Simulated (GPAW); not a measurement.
**Short convergence ladders for zinc-blende BN (R3m, as one atom is displaced; 2 atoms in the cell)**

```yaml
crystal:
  lattice:
    - [0.00000, 1.79846, 1.79846]
    - [1.79846, 0.00000, 1.79846]
    - [1.79846, 1.79846, 0.00000]
  atoms:
    - { symbol: B, position: [0.00803, 0.00803, 0.00803] }
    - { symbol: N, position: [0.25000, 0.25000, 0.25000] }
```

Base method: PBE, GPAW PAW datasets PBE (gpaw-data 1.0.1) (plane waves; GPAW 25.7.0).

Base settings: mode = pw; ecut = 900 eV; xc = PBE; kpts = 8 8 8; mesh shift (steps) = 0 0 0; occupations.name = fermi-dirac; occupations.width = 0.02 eV; nbands = -6; convergence.forces = 0.001 eV/Å; convergence.bands = -4.

**The setting conv density**

In this ladder: convergence.forces = default. Moved along: convergence.energy, convergence.eigenstates.

The mesh stays at the base's, so the ladder's end is converged at best in this setting alone.

Only quantities that move along the ladder and can be compared are tabulated.

| convergence.density | largest difference of a force vector from the last step's (eV/Å) |
|---|---|
| 0.01 e/electron | 0.073 |
| 0.001 e/electron | 0.005 |
| 0.0001 e/electron | 0.013 |
| 1e-06 e/electron | 0.000 |
| 1e-07 e/electron | 0.000 |

Coarsest convergence.density that holds the forces within 0.01 eV/Å of the last step, with all finer ones: 1e-06 e/electron; the step before is off by 0.013 eV/Å.

**The width of Fermi-Dirac smearing**

The mesh stays at the base's, so the ladder's end is converged at best in this setting alone.

Zinc-blende BN is a wide-gap insulator, so widths far below the gap leave the occupations and energies unchanged.

Only quantities that move along the ladder and can be compared are tabulated; pressure and forces are left out.

```tsv
occupations.width	free energy less the last step's (meV/atom)	energy extrapolated to zero width less the last step's (meV/atom)
1 eV	-19.44	29.25
0.5 eV	-0.34	0.82
0.2 eV	0.00	0.00
0.1 eV	0.00	0.00
```

Widest occupations.width that holds the free energy within 5 meV/atom of the last step, with all finer ones: 0.5 eV; the step before is off by 19 meV/atom.

Widest occupations.width that holds the energy extrapolated to zero width within 1 meV/atom of the last step, with all finer ones: 0.5 eV; the step before is off by 29 meV/atom.

On the base run: the starting cell has typed, rounded lattice constants, without a prior relaxation at this level. Its lattice was rescaled by up to half a per cent. One atom was moved a little off its site on purpose. In the base run, forces exceed 1 eV/Å.
